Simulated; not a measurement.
Worked example: self-consistent single point of Y2O3 (Ia-3, 40 atoms in the cell) in the unnamed code.

Method of the run: PBE, PAW files (plane waves; the unnamed code).

Input:

Unnamed-code input:
```yaml
crystal:
  lattice:
    - [-5.22264300, 5.22264300, 5.22264300]
    - [5.22264300, -5.22264300, 5.22264300]
    - [5.22264300, 5.22264300, -5.22264300]
  atoms:
    - { symbol: Y, position_ang: [2.61132150, 2.61132150, 2.61132150] }
    - { symbol: Y, position_ang: [-2.61132150, 2.61132150, 2.61132150] }
    - { symbol: Y, position_ang: [2.61132150, 2.61132150, -2.61132150] }
    - { symbol: Y, position_ang: [2.61132150, -2.61132150, 2.61132150] }
    - { symbol: Y, position_ang: [4.87272592, 0.00000000, 2.61132150] }
    - { symbol: Y, position_ang: [0.34991708, 0.00000000, 7.83396450] }
    - { symbol: Y, position_ang: [2.61132150, 4.87272592, -0.00000000] }
    - { symbol: Y, position_ang: [7.83396450, 0.34991708, 0.00000000] }
    - { symbol: Y, position_ang: [0.00000000, 2.61132150, 4.87272592] }
    - { symbol: Y, position_ang: [0.00000000, 7.83396450, 0.34991708] }
    - { symbol: Y, position_ang: [0.34991708, 5.22264300, 2.61132150] }
    - { symbol: Y, position_ang: [4.87272592, 5.22264300, -2.61132150] }
    - { symbol: Y, position_ang: [2.61132150, 0.34991708, 5.22264300] }
    - { symbol: Y, position_ang: [-2.61132150, 4.87272592, 5.22264300] }
    - { symbol: Y, position_ang: [5.22264300, 2.61132150, 0.34991708] }
    - { symbol: Y, position_ang: [5.22264300, -2.61132150, 4.87272592] }
    - { symbol: O, position_ang: [4.07888418, 1.59708423, 4.00263360] }
    - { symbol: O, position_ang: [6.36640182, 3.62555877, 4.00263360] }
    - { symbol: O, position_ang: [1.14375882, 1.59708423, 6.44265240] }
    - { symbol: O, position_ang: [-1.14375882, 3.62555877, 6.44265240] }
    - { symbol: O, position_ang: [4.00263360, 4.07888418, 1.59708423] }
    - { symbol: O, position_ang: [4.00263360, 6.36640182, 3.62555877] }
    - { symbol: O, position_ang: [6.44265240, 1.14375882, 1.59708423] }
    - { symbol: O, position_ang: [6.44265240, -1.14375882, 3.62555877] }
    - { symbol: O, position_ang: [1.59708423, 4.00263360, 4.07888418] }
    - { symbol: O, position_ang: [3.62555877, 4.00263360, 6.36640182] }
    - { symbol: O, position_ang: [1.59708423, 6.44265240, 1.14375882] }
    - { symbol: O, position_ang: [3.62555877, 6.44265240, -1.14375882] }
    - { symbol: O, position_ang: [1.14375882, 3.62555877, 1.22000940] }
    - { symbol: O, position_ang: [-1.14375882, 1.59708423, 1.22000940] }
    - { symbol: O, position_ang: [4.07888418, 3.62555877, -1.22000940] }
    - { symbol: O, position_ang: [6.36640182, 1.59708423, -1.22000940] }
    - { symbol: O, position_ang: [1.22000940, 1.14375882, 3.62555877] }
    - { symbol: O, position_ang: [1.22000940, -1.14375882, 1.59708423] }
    - { symbol: O, position_ang: [-1.22000940, 4.07888418, 3.62555877] }
    - { symbol: O, position_ang: [-1.22000940, 6.36640182, 1.59708423] }
    - { symbol: O, position_ang: [3.62555877, 1.22000940, 1.14375882] }
    - { symbol: O, position_ang: [1.59708423, 1.22000940, -1.14375882] }
    - { symbol: O, position_ang: [3.62555877, -1.22000940, 4.07888418] }
    - { symbol: O, position_ang: [1.59708423, -1.22000940, 6.36640182] }
basis:
  ecutwfc: 420.0
kpoints:
  mp_grid: { grid: [3, 3, 3] }
hamiltonian:
  xc: pbe
  pseudopotentials: { paw: { folder: ./paw }, kind: paw }
scf:
  occupations: { method: cold, width: 0.272 }
output:
  forces: true
  eigenvalues: true
  stress: true
```

Output (repeated stretches shortened):

```
SCF iter   1: F=—  HF=-75284.084870 eV  |F-HF|=—  |Δ(HF+E_count)|=         —  Δρ=4.82e-2  dr2=1.81e1  ethr=3.10e-3  ⟨swp⟩=5.8  Hψ=2859  notcnv=0
all-band conjugate gradients solve this SCF's bands
preconditioner: auto → Resta (q_TF=auto, 2.478 Å⁻¹)
SCF iter   2: F=—  HF=-75281.166648 eV  |F-HF|=—  |Δ(HF+E_count)|=    2.92e0  S|Δr|=    0.00e0  Δρ=2.85e-2  dr2=6.19e0  ethr=3.10e-3  ⟨swp⟩=3.0  Hψ=1578  notcnv=0  defer=137
   [... lines left out ...]
SCF iter   7: F=—  HF=-75280.297305 eV  |F-HF|=—  |Δ(HF+E_count)|=   1.40e-3  S|Δr|=    0.00e0  Δρ=2.02e-5  dr2=3.15e-6  ethr=2.77e-8  ⟨swp⟩=2.0  Hψ=1340  notcnv=0  defer=137
SCF iter   8: F=—  HF=-75280.297311 eV  |F-HF|=—  |Δ(HF+E_count)|=   5.81e-6  S|Δr|=    0.00e0  Δρ=4.71e-6  dr2=2.35e-7  ethr=9.84e-10  ⟨swp⟩=2.0  Hψ=1249  notcnv=0  defer=137
SCF iter   9: F=-75280.297311 eV  HF=-75280.297311 eV  |F-HF|=1.65e-8  |Δ(HF+E_count)|=   2.47e-7  S|Δr|=    0.00e0  Δρ=1.35e-6  dr2=9.60e-9  ethr=3.13e-11  ⟨swp⟩=13.5  Hψ=4020  notcnv=0
SCF 1 converged in 9 iterations: F = -75280.297311 eV  dr2 = 9.60e-9
Stability not checked (fill_not_monotonic)
Free energy (F): -75280.297311 eV
Internal energy: -75280.297311 eV  (E = F + TS)
E sigma→0 (E₀):  -75280.297311 eV
Fermi energy:    10.943749 eV
--- Forces (eV/Å), atoms counted from 1 ---
  atom   1  Y      0.00000000    -0.00000000     0.00000000
  atom   2  Y      0.00000000    -0.00000000     0.00000000
  atom   3  Y      0.00000000    -0.00000000    -0.00000000
  atom   4  Y      0.00000000    -0.00000000    -0.00000000
  atom   5  Y     -0.11378118     0.00000000     0.00000000
   [... 31 lines left out ...]
   [... lines left out ...]
  atom  40  O      0.03433474    -0.47277227     0.03601292
--- Stress (GPa, compression-positive) ---
        9.942238      -0.000000       0.000000
       -0.000000       9.942238       0.000000
       -0.000000      -0.000000       9.942238
  P = ⅓ Tr σ = 9.9422 GPa (99.422 kbar)
  The stress holds the Pulay correction. Without it, at fixed plane waves, as pw.x and ABINIT print it: P = 9.6549 GPa
```

The run converged in 9 iterations. For comparison: a first run was changed to give this one (lattice scaled by 0.97), and from it to this one the free energy goes up by 21.1 meV/atom, the pressure goes from -3.92 to 9.94 GPa, the largest force goes from 0.367 to 0.475 eV/Å and the gap on the mesh goes from 4.017 to 4.360 eV.

The starting cell was generated: these elements placed on a structure prototype, without a prior relaxation; it need not be a known phase or ordering of this composition. Its lattice was rescaled by a random factor within 2.5 % of one. For this run, on top of that: lattice scaled by 0.97. The unnamed code's pressure includes its estimate of the finite-basis (Pulay) stress.

Cost on one core of a shared machine: roughly 40 s.
